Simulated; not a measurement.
Functionals compared on OH on the 1x1 (10-10) surface of wurtzite ZnO (cut with top plane O + Zn), one in a 2x1 cell, started at the site 'over O at depth 0.9 Å', in the program (plane waves, PAW). The structure was relaxed with PBE; the other rows are single points on it, each with its references at the same level. Cutoff 420 eV (500 eV for r2SCAN). The points keep PBE's geometry, so the relaxation of a polaron and the settling of charge on one site are left out.

Set-up: 34 atoms, 9.4 Å thick at the start under the adsorbate (thin: gaps and levels are the slab's own); mesh 3x4x1; 0.01 eV smearing; dipole correction on; 16 atoms held, the rest relaxed; start symmetry kept, larger cells not searched; spin-polarised, ending with about 0.7 μB a cell, a value that depends on the mesh; orders that need a larger cell were not tried, no spin-orbit, no U, no dispersion correction. The slab shows no gap on its mesh. At the end it is bonded to 2 Zn. In PBE it is, or lies within 0.03 eV of, the lowest of the starts that converged. These notes are the PBE run's. r2SCAN: The program's check for a lower electronic state was not made. Adsorption energies are against H2O(g) − ½ H2(g). A negative adsorption energy means that the adsorbate is more stable on the surface than in its reference.

```
functional  adsorption energy (eV)  work function of the top face (eV)  rough cost of the single point
----------  ----------------------  ----------------------------------  ------------------------------
PBE                           1.38                                5.97                               –
RPBE                             ?                                   ?   around 5 core-minutes (rough)
r2SCAN                        1.35                                6.15         roughly 15 core-minutes
```

### Question
Complete the blanks.

### Answer

- RPBE, adsorption energy (eV): 1.45
- RPBE, work function of the top face (eV): 5.84

The program is a code for electronic structure.
